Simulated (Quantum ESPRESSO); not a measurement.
**A self-consistent single point of CdAg3 (R-3m, 4 atoms in the cell) with Quantum ESPRESSO**

Computed with LDA (PZ), GBRV 1.5 ultrasoft (LDA) pseudopotentials (plane waves; Quantum ESPRESSO).

This input was run:

```fortran
&control
 calculation = 'scf'
 outdir = './tmp/'
 pseudo_dir = './'
 tprnfor = .true.
 tstress = .true.
/
&system
 ibrav = 0
 nat = 4
 ntyp = 2
 ecutwfc = 40
 ecutrho = 320
 occupations = 'smearing'
 smearing = 'fd'
 degauss = 0.0099958
/
&electrons
 conv_thr = 1.0d-9
/
ATOMIC_SPECIES
Cd   112.4140  cd_lda_v1.uspp.F.UPF
Ag   107.8682  ag_lda_v1.4.uspp.F.UPF
ATOMIC_POSITIONS crystal
Cd    0.0000000000    0.0000000000    0.0000000000
Ag    0.7518670000    0.7518670000    0.7518670000
Ag    0.2481330000    0.2481330000    0.2481330000
Ag    0.5000000000    0.5000000000    0.5000000000
K_POINTS automatic
8 8 8  0 0 0
CELL_PARAMETERS angstrom
   1.4839449608     0.8567560226     9.4947670000
  -1.4839449608     0.8567560226     9.4947670000
   0.0000000000    -1.7135120452     9.4947670000
```

The program printed (abridged):

```
     Message from routine setup:
     using ibrav=0 with symmetry is DISCOURAGED, use correct ibrav instead
     G-vector sticks info
     --------------------
     sticks:   dense  smooth     PW     G-vecs:    dense   smooth      PW
     Sum        2553    1287    449                47119    16735    3463

     bravais-lattice index     =            0
     lattice parameter (alat)  =      18.2324  a.u.
     unit-cell volume          =     488.7729 (a.u.)^3
     number of atoms/cell      =            4
     number of atomic types    =            2
     number of electrons       =        69.00
     number of Kohn-Sham states=           42
     kinetic-energy cutoff     =      40.0000  Ry
     charge density cutoff     =     320.0000  Ry
     scf convergence threshold =      1.0E-09
     mixing beta               =       0.7000
     number of iterations used =            8  plain     mixing
     Exchange-correlation=  SLA  PZ   NOGX NOGC
                           (   1   1   0   0   0   0   0)

     crystal axes: (cart. coord. in units of alat)
               a(1) = (   0.153806   0.088800   0.984103 )
               a(2) = (  -0.153806   0.088800   0.984103 )
               a(3) = (   0.000000  -0.177600   0.984103 )

     reciprocal axes: (cart. coord. in units 2 pi/alat)
               b(1) = (  3.250844  1.876875  0.338718 )
               b(2) = ( -3.250844  1.876875  0.338718 )
               b(3) = (  0.000000 -3.753751  0.338718 )

     ./cd_lda_v1.uspp.F.UPF
     Pseudo is Ultrasoft + core correction, Zval = 12.0
     Using radial grid of  889 points,  6 beta functions with:
     Q(r) pseudized with  6 coefficients,  rinner =    1.000   1.000   1.000
                                                       1.000   1.000

     ./ag_lda_v1.4.uspp.F.UPF
     Pseudo is Ultrasoft + core correction, Zval = 19.0
     Using radial grid of  887 points,  6 beta functions with:
     Q(r) pseudized with  6 coefficients,  rinner =    1.300   1.300   1.300
                                                       1.300   1.300

     atomic species   valence    mass     pseudopotential
     Cd               12.00   112.41400     Cd( 1.00)
     Ag               19.00   107.86820     Ag( 1.00)

     12 Sym. Ops., with inversion, found

   Cartesian axes

     site n.     atom                  positions (alat units)
         1        Cd     tau(   1) = (   0.0000000   0.0000000   0.0000000  )
         2        Ag     tau(   2) = (   0.0000000   0.0000000   2.2197431  )
         3        Ag     tau(   3) = (   0.0000000   0.0000000   0.7325651  )
         4        Ag     tau(   4) = (   0.0000000   0.0000000   1.4761541  )

     number of k points=    65  Fermi-Dirac smearing, width (Ry)=  0.0100
                       cart. coord. in units 2pi/alat
        k(    1) = (   0.0000000   0.0000000   0.0000000), wk =   0.0039062
        k(    2) = (   0.0000000  -0.4692189   0.0423398), wk =   0.0234375
        k(    3) = (   0.0000000  -0.9384377   0.0846795), wk =   0.0234375
   [... 62 lines left out ...]

     Dense  grid:    47119 G-vectors     FFT dimensions: ( 108, 108, 108)

     Smooth grid:    16735 G-vectors     FFT dimensions: (  75,  75,  75)

     Initial potential from superposition of free atoms

     starting charge      66.9999, renormalised to      69.0000

     negative rho (up, down):  2.074E-02 0.000E+00

     Self-consistent Calculation

     iteration #  1     ecut=    40.00 Ry     beta= 0.70
     Davidson diagonalization with overlap
     ethr =  1.00E-02,  avg # of iterations =  3.3

     negative rho (up, down):  2.146E-02 0.000E+00

     total energy              =    -993.07909698 Ry
     estimated scf accuracy    <      12.12420574 Ry

     iteration #  2     ecut=    40.00 Ry     beta= 0.70
     Davidson diagonalization with overlap
     ethr =  1.00E-02,  avg # of iterations =  6.3

     negative rho (up, down):  1.937E-02 0.000E+00

     total energy              =    -977.50275830 Ry
     estimated scf accuracy    <     306.79084366 Ry

     iteration #  3     ecut=    40.00 Ry     beta= 0.70
     Davidson diagonalization with overlap
     ethr =  1.00E-02,  avg # of iterations =  6.4

     negative rho (up, down):  2.086E-02 0.000E+00

     total energy              =   -1000.94337227 Ry
     estimated scf accuracy    <       5.81609010 Ry

   [... 8 blocks of this kind left out ...]

     iteration # 12     ecut=    40.00 Ry     beta= 0.70
     Davidson diagonalization with overlap
     ethr =  1.68E-10,  avg # of iterations =  2.0

     negative rho (up, down):  2.073E-02 0.000E+00

     total energy              =   -1001.63925807 Ry
     estimated scf accuracy    <          1.2E-09 Ry

     iteration # 13     ecut=    40.00 Ry     beta= 0.70
     Davidson diagonalization with overlap
     ethr =  1.77E-12,  avg # of iterations =  4.7

     negative rho (up, down):  2.073E-02 0.000E+00

     End of self-consistent calculation

          k = 0.0000 0.0000 0.0000 (  2095 PWs)   bands (ev):

   -76.4934 -76.4932 -76.1684 -40.0749 -40.0653 -39.9765 -39.9765 -39.9760
   -39.9760 -39.7279 -39.6548 -39.6548   5.5057   6.0558   6.0558   6.7412
     6.7412   6.8578   8.9656   9.0331   9.4247  10.5606  10.6728  10.6728
    10.7698  10.7698  10.8581  10.8581  10.8893  11.5701  11.5701  11.6391
    11.6391  12.2806  12.2806  14.4804  17.7098  25.4916  25.6420  29.4969
    30.7102  30.7171

          k = 0.0000-0.4692 0.0423 (  2100 PWs)   bands (ev):

   -76.4922 -76.4921 -76.1673 -40.0723 -40.0642 -39.9900 -39.9897 -39.9798
   -39.9795 -39.7271 -39.6678 -39.6581   5.6661   6.0062   6.2002   6.5562
     6.7134   7.1833   9.2465   9.4054   9.5978  10.3679  10.5713  10.6286
    10.8266  10.9030  10.9596  10.9752  10.9904  11.4556  11.4999  11.6149
    11.7288  12.1198  12.2915  15.4422  17.8908  25.4475  26.2468  27.0217
    28.6996  29.0285

   [... 63 blocks of this kind left out ...]

     the Fermi energy is    15.3985 ev

!    total energy              =   -1001.63925807 Ry
     estimated scf accuracy    <          1.4E-10 Ry
     smearing contrib. (-TS)   =      -0.00544395 Ry
     internal energy E=F+TS    =   -1001.63381412 Ry

     The total energy is F=E-TS. E is the sum of the following terms:
     one-electron contribution =    -467.37099414 Ry
     hartree contribution      =     272.40528147 Ry
     xc contribution           =    -124.74962157 Ry
     ewald contribution        =    -681.91847988 Ry

     convergence has been achieved in  13 iterations

     negative rho (up, down):  2.073E-02 0.000E+00

     Forces acting on atoms (cartesian axes, Ry/au):

     atom    1 type  1   force =     0.00000000    0.00000000    0.00000000
     atom    2 type  2   force =     0.00000000   -0.00000000    0.00387609
     atom    3 type  2   force =     0.00000000    0.00000000   -0.00387609
     atom    4 type  2   force =    -0.00000000   -0.00000000    0.00000000

     Total force =     0.005482     Total SCF correction =     0.000111

     negative rho (up, down):  2.073E-02 0.000E+00
          total   stress  (Ry/bohr**3)                   (kbar)     P=      -89.99
  -0.00062637   0.00000000  -0.00000000          -92.14        0.00       -0.00
   0.00000000  -0.00062637  -0.00000000            0.00      -92.14       -0.00
   0.00000000   0.00000000  -0.00058255            0.00        0.00      -85.70

   JOB DONE.
```

The run converged in 13 iterations.

The starting cell comes from a database of computed structures (which also holds hypothetical and non-ambient phases and stackings), without a prior relaxation at this level. With a pressure of about -9 GPa the cell is away from its equilibrium volume at this level.

Cost on one core of a shared machine: roughly 20 min.
